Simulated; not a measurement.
Structure of liquid or glassy (it is in mid-quench) silicon (Si64) (periodic cell): The frame is taken from the quench, at a set temperature of 1377 K (mean kinetic temperature of the ramp that ends there 1368 K), run with the CHGNet potential and a short-range wall. The volume is set by the preparation, not predicted. It is a model cell: composition and starting density were chosen by hand, and all elements were melted together. Levels lie close to the Fermi energy in this frame, and no moments were tried. The stretch lasted under a few ps.

```
Si
1.0
   10.82652     0.00000     0.00000
    0.00000    10.82652     0.00000
    0.00000     0.00000    10.82652
Si
64
Cartesian
  0.69118   7.94772   7.85084
  3.76539   8.46459   4.47472
  0.36879   7.61152   3.36523
  3.12615   9.45598   2.27193
  2.22255   0.78108   9.73043
  7.86543   7.31567   3.91107
 10.69822   4.38837   9.70700
  3.87468   1.68831   7.88635
  9.45258   4.72261   7.60683
  5.64045   8.14479   2.65045
 10.48682   1.70143   5.70872
  1.47454  10.30607   6.44095
  5.61672   2.09073   9.27417
  5.36987  10.16300   1.06218
  9.22874   7.12001   1.78503
  4.78978   4.20907   3.68737
  1.71765   2.91177   9.39507
  9.97712   9.35383  10.38295
  8.25617   8.32299   7.02556
  2.79332   4.29290   0.50148
  6.82077   5.64774   8.63279
  6.39293   9.02967   4.84338
  3.46887   6.01967   7.52311
  2.29238   2.72969   4.36763
  8.57787   4.66335   2.75470
  4.84011   4.29038   9.77517
  2.82458   8.03005   6.86958
  8.49817   0.89492   2.72626
  3.39444   8.07425   0.22690
  6.47194   0.38123   7.47078
  6.52177   3.28715   5.48800
  6.37533   5.75546   4.71147
  6.62493   7.37966   0.16990
  8.00482   8.58646   9.45540
  0.27258   4.83556   5.44478
  2.73920   3.81605   7.05742
  3.19211   5.23420   4.87916
 10.43500   4.54520   1.35827
  4.73899   6.66651   9.85951
  3.92739   9.95989   9.94124
  4.11141   0.80358   2.38872
  2.09660   6.16729   9.44890
  9.52707  10.51762   6.95734
  7.86349   2.78780   1.36859
  7.75213   9.42010   2.59882
  1.51278   9.64548   3.97319
  7.03653   0.01351   9.63005
  4.56201   6.43853   1.80412
  7.25341   3.25763   8.05810
  4.06139   1.87189   0.14753
  4.16662   9.88658   7.69599
  7.97718   1.10792   4.85925
  8.32790   5.47302  10.66680
  3.89091   0.88216   5.28743
  2.21331   5.73546   2.44015
  8.69810   1.25034   8.60489
  5.39151   3.65037   1.32903
  8.92973   3.30576   4.71693
  0.38225   2.23817   2.74801
  9.67850   6.88852   5.58267
  0.41261  10.13926   8.63495
  5.64927   6.78142   7.01092
 10.46206   0.64366   1.08185
  9.48682   2.35733  10.49788
```

The numbers are results of PBE, scalar-relativistic without spin-orbit coupling (plane waves to 420 eV, PAW), not measurements. Sampling: one k-point at (1/4, 1/4, 1/4); Fermi-Dirac width 0.1 eV; no spin polarisation. One k-point is coarse where levels lie close to the Fermi energy, as here: forces can move by some tenths of an eV/Å on a denser mesh.

What static pressure (without the ions' kinetic part) does the frame have on this sampling and cutoff?

-2.50 GPa

List the forces that the calculation returns.


| atom | Fx | Fy | Fz |
|---|---|---|---|
| Si1 | -0.50 | -0.81 | 0.04 |
| Si2 | 0.20 | -0.02 | 0.42 |
| Si3 | -0.13 | -0.73 | 0.19 |
| Si4 | 0.06 | -0.19 | -0.05 |
| Si5 | -0.47 | -1.29 | -0.40 |
| Si6 | 1.03 | -0.35 | -0.21 |
| Si7 | -0.49 | 0.27 | 0.44 |
| Si8 | -1.25 | -0.57 | -1.31 |
| Si9 | -0.29 | 0.21 | -0.50 |
| Si10 | 0.54 | 1.66 | 0.14 |
| Si11 | 0.09 | -0.13 | -0.29 |
| Si12 | 0.28 | 0.08 | -0.61 |
| Si13 | 0.94 | -0.21 | 0.28 |
| Si14 | 1.25 | 0.09 | -0.56 |
| Si15 | 0.04 | 0.17 | 0.14 |
| Si16 | 1.36 | -0.95 | -0.77 |
| Si17 | 0.20 | 1.68 | -0.13 |
| Si18 | 0.05 | 0.04 | 1.39 |
| Si19 | -0.19 | 0.17 | 0.09 |
| Si20 | -0.36 | -0.43 | -0.91 |
| Si21 | 0.97 | -0.95 | 0.47 |
| Si22 | -0.07 | 0.48 | 0.42 |
| Si23 | 0.92 | -1.62 | 0.11 |
| Si24 | 0.01 | -0.06 | 0.19 |
| Si25 | -0.49 | 0.24 | 0.11 |
| Si26 | 0.25 | 0.50 | 0.21 |
| Si27 | 0.09 | 2.04 | -1.24 |
| Si28 | 0.72 | -0.05 | -2.17 |
| Si29 | -1.85 | -0.72 | 1.00 |
| Si30 | -0.83 | -0.22 | -1.66 |
| Si31 | 0.53 | -0.29 | 0.43 |
| Si32 | -0.41 | -0.79 | 0.78 |
| Si33 | 1.12 | -0.02 | 0.34 |
| Si34 | -0.30 | -0.04 | -0.32 |
| Si35 | -0.50 | -0.65 | 0.51 |
| Si36 | -0.56 | -0.72 | 0.10 |
| Si37 | -1.73 | 0.43 | -0.05 |
| Si38 | 1.15 | -0.17 | 0.01 |
| Si39 | 0.17 | -0.32 | -0.89 |
| Si40 | 0.07 | 0.69 | 0.41 |
| Si41 | -0.06 | 0.75 | 0.33 |
| Si42 | -0.59 | 0.44 | 1.02 |
| Si43 | -0.21 | 0.29 | -0.54 |
| Si44 | -0.75 | 0.35 | 0.00 |
| Si45 | -0.07 | -0.12 | -0.28 |
| Si46 | -0.53 | 0.01 | 0.48 |
| Si47 | -0.27 | -0.82 | 2.09 |
| Si48 | -1.33 | -1.80 | -0.80 |
| Si49 | 0.59 | 0.36 | -1.40 |
| Si50 | -0.84 | -0.44 | 1.79 |
| Si51 | 0.53 | 0.12 | -1.39 |
| Si52 | -0.52 | -0.20 | 2.34 |
| Si53 | -0.04 | 0.59 | 0.06 |
| Si54 | -0.45 | 0.05 | -0.09 |
| Si55 | -0.16 | 0.34 | 0.78 |
| Si56 | 0.30 | 0.64 | -0.80 |
| Si57 | 0.41 | 0.21 | 0.05 |
| Si58 | 0.55 | 1.09 | 0.29 |
| Si59 | 0.05 | 0.32 | 0.34 |
| Si60 | 0.24 | 0.39 | 0.19 |
| Si61 | 0.48 | 0.43 | 0.23 |
| Si62 | 0.58 | 0.59 | -1.15 |
| Si63 | -0.05 | -0.20 | 0.15 |
| Si64 | 0.52 | 0.18 | 0.18 |
(forces in eV/Å)
